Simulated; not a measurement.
## InF3 (R-3c, No. 167; cell taken from a computed entry)

Level of theory: PBE (plane waves, PAW).

Settings: plane-wave cutoff 500 eV, scalar-relativistic PAW data made under PBE.

Cell: relaxed at this level.

For InF3 (R-3c, No. 167; cell taken from a computed entry), the volume per atom comes out as 16.42 Å³/atom. The lattice constant a is 5.589 Å. The c axis length is 14.567 Å.

Note: the relaxation could not lower the start's symmetry, so the cell can be a saddle point above a distorted one.

Spin–orbit coupling is not included.

The computed numbers hold no vibrational or temperature effects.

Cost on a shared machine: about 6 core-minutes (a rough figure).
